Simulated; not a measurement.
LiCl (Fm-3m), PBEsol, rigid bands: N_c = 8.12e18 cm⁻³ at 300 K and an electron conductivity mass of 0.476 mₑ.

Problem. For 1e17 electrons per cm³ at 300 K, place the Fermi level, estimate the Seebeck coefficient of a parabolic band with constant τ, and give mobility and conductivity for τ = 50 fs.

Solution. The level lies k_BT ln(N_c/n) = 0.114 eV below the conduction-band minimum. S ≈ −(k_B/e)[ln(N_c/n) + 5/2] = -594 μV/K, against -594 μV/K from the full bands (mean over directions). μ = eτ/m = 185 cm²/(V·s) and σ = neμ = 2.96 S/cm. τ is assumed, not computed.

Band transport and this doping are assumed; polarons and phonon drag are left out. Spin-orbit coupling is left out.
